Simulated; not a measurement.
PBE against r2SCAN: KI, pressure −1 GPa

The reference is KI in the rock salt structure (space group Fm-3m, No. 225; a = 7.181 Å).

(Cell as relaxed with PBE.)

Levels (PAW): PBE (420 eV, no spin-orbit coupling); r2SCAN (500 eV, no SOC).

Each level relaxes its own structure.

```
base                      PBE    r2SCAN
-------------------  --------  --------
volume per atom      46.29 Å³  44.58 Å³
lattice parameter a   7.181 Å   7.092 Å
band gap              3.86 eV   4.58 eV
```

It is then changed as follows: hydrostatic tension (pressure −1 GPa).

| quantity | PBE | r2SCAN |
|---|---|---|
| gap character | direct at Γ | direct at Γ |
| lattice parameter a | 7.499 Å | 7.343 Å |
| band gap | 3.59 eV | 4.34 eV |
| electron mass | 0.37 mₑ (at Γ) | 0.36 mₑ (at Γ) |

PBE's lattice parameter a lies 0.1553 Å above r2SCAN's (2.1 %); PBE's band gap lies 0.743 eV below r2SCAN's; the two agree on the gap character. Neither level is exact; r2SCAN is the comparison here, not a measurement.

With I present, leaving out spin-orbit coupling can change the band edges. Load acts through the strain it causes; cell and atoms are relaxed under it. Masses are band curvatures over ±0.01 Å⁻¹ around the edge. Stability against distortions was not tested.
